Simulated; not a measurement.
**Hf: element substitutions**

Base system: Hf in the hcp (Mg type) structure (space group P6_3/mmc, No. 194).

```cif
data_Hf2
_chemical_formula_sum 'Hf2'
_space_group_name_H-M_alt 'P 1'
_space_group_IT_number 1
_cell_length_a 3.15907
_cell_length_b 3.15907
_cell_length_c 4.99993
_cell_angle_alpha 90.000
_cell_angle_beta 90.000
_cell_angle_gamma 120.000
loop_
_space_group_symop_operation_xyz
  'x, y, z'
loop_
_atom_site_label
_atom_site_type_symbol
_atom_site_fract_x
_atom_site_fract_y
_atom_site_fract_z
_atom_site_occupancy
Hf1 Hf 0.33333 0.66667 0.75000 1
Hf2 Hf 0.66667 0.33333 0.25000 1
```

Each row replaces one element on all its sites; cell and atoms are relaxed.

Levels (PAW): PBEsol (420 eV, no SOC); r2SCAN (500 eV, no spin-orbit coupling); PBEsol+SOC (420 eV, with spin-orbit coupling).

Pressures by level, all at the geometries relaxed with PBEsol:

| case | PBEsol | r2SCAN | PBEsol+SOC |
|---|---|---|---|
| base | 0.0 GPa | 4.0 GPa | -0.3 GPa |
| Hf → Ti | 0.0 GPa | (withheld) | 0.0 GPa |
| Hf → Ta | 0.0 GPa | (withheld) | -0.1 GPa |

Problem. Some entries are withheld; estimate them.

Solution. 
- Hf → Ti, r2SCAN: 4.2 GPa
- Hf → Ta, r2SCAN: 4.3 GPa

The other levels were not relaxed again; they use the same geometry. Differences between runs with and without spin-orbit coupling are approximate. A substituted structure can be a hypothetical phase: it was relaxed in the symmetry of its start and not tested for stability. No spin polarisation for Ti and Ta.
